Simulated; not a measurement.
The reference is Li in the bcc (W type) structure (space group Im-3m, No. 229; a = 3.4352 Å; relaxed with 0.1 eV smearing). Axes: x, y, z lie along the cube axes.

Calculations: plane-wave PAW DFT at the PBE level (unnamed code 420 eV), no spin-orbit coupling.

Modification: an isotropic linear strain of +2.00 %, atoms relaxed at fixed cell.

### Question
Predict the stress tensor and what it implies for the stiffness.

### Answer
Stress of the strained cell less that of the base (GPa, compression positive):
```
   -0.7     0.0     0.0
    0.0    -0.7     0.0
    0.0     0.0    -0.7
```

Then B = −ΔP/(ΔV/V₀) with ΔV/V₀ = 0.0612 gives secant stiffness values (nonlinear terms included at this strain): B ≈ 12 GPa.

Whether these cells are dynamically stable was not tested.
